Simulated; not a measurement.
1T (CdI2-type) MgBr2

Computed with HSE06-D3(BJ) (plane waves, PAW).

Cell: relaxed with PBE-D3(BJ): a = b = 3.820 Å, c = 6.277 Å, α = β = 90.00°, γ = 120.00°.

```yaml
interlayer_binding_energy: 18.2 meV/Å²
```

Static lattice: no zero-point or thermal effects.

The result took about 5 core-minutes (a rough figure).
